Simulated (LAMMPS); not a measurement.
MD of CeO2 (fluorite) with 30 % of Ce sites Gd at zero pressure over temperature, 730 atoms (Ce180Gd76O474, with O vacancies that balance the charge of Gd); each row names its start.

Model: classical MD, Buckingham potential of Lewis and Catlow, J. Phys. C 18, 1149 (1985), first set, used with rigid ions (no shells), PPPM sums, short-range terms cut at 10 Å, modified for these runs by an r^-4 repulsive force inside the short-range force's maximum; code LAMMPS.

```
T (K), start                                                          state                  volume                   enthalpy  first peak of g(r), Ce-O  coordination number of Gd by O                       D(O)
-------------  ------------------------------------------------------------  ----------------------  -------------------------  ------------------------  ------------------------------  -------------------------
1200, crystal           crystal in place, with slow hops of O within 100 ps  14.639 ± 0.003 Å³/atom    -31.891 ± 0.001 eV/atom        2.23 Å, height 5.4        7.46 (counted to 3.58 Å)                          -
1500, crystal  superionic: O diffuses in a host lattice that stays in place  14.763 ± 0.003 Å³/atom  -31.8134 ± 0.0007 eV/atom        2.22 Å, height 5.2        7.50 (counted to 3.54 Å)  (1.2 ± 0.1) × 10^-6 cm²/s
2000, crystal  superionic: O diffuses in a host lattice that stays in place  14.956 ± 0.003 Å³/atom    -31.673 ± 0.001 eV/atom        2.21 Å, height 4.5        7.55 (counted to 3.54 Å)  (2.7 ± 0.2) × 10^-6 cm²/s
2500, crystal  superionic: O diffuses in a host lattice that stays in place  15.159 ± 0.002 Å³/atom  -31.5294 ± 0.0010 eV/atom        2.18 Å, height 4.3        7.43 (counted to 3.54 Å)  (7.4 ± 0.4) × 10^-6 cm²/s
```

Caution: the potential ionic pair potential lewis1985a is fitted to static crystal properties with a polarisable anion, which is rigid here.

Caution: the random arrangement on this lattice is imposed, and need not be a phase that exists in equilibrium. Each row has its own random arrangement, which shifts the enthalpy by more than the errors shown and can also affect D and its slope.

Caution (rows 1500, crystal; 2000, crystal; 2500, crystal): a run this short can hold a crystal over, or a liquid under, the potential's own melting point, which these runs don't give.

Estimate the activation energy of O diffusion in the solid. About 0.57 eV from the slope of ln D against 1/T over 1500 to 2500 K, where the host lattice stays in place.

States go by the mean squared displacement: a species diffuses where it passes 1.5 Å², still rises and gives D over 1e-6 cm²/s; a crystal has left its structure where atoms lie 0.35 Å off their sites on average or a cubic box changes its shape by 3 %, or the axial ratios of another lie 8 % off the starting cell's, which the potential's own relaxation can also do.

Errors of D are the spread over four groups of atoms in one short run; a floor of about 5 %, a picked value, is safer.

Errors shown are sampling errors alone.
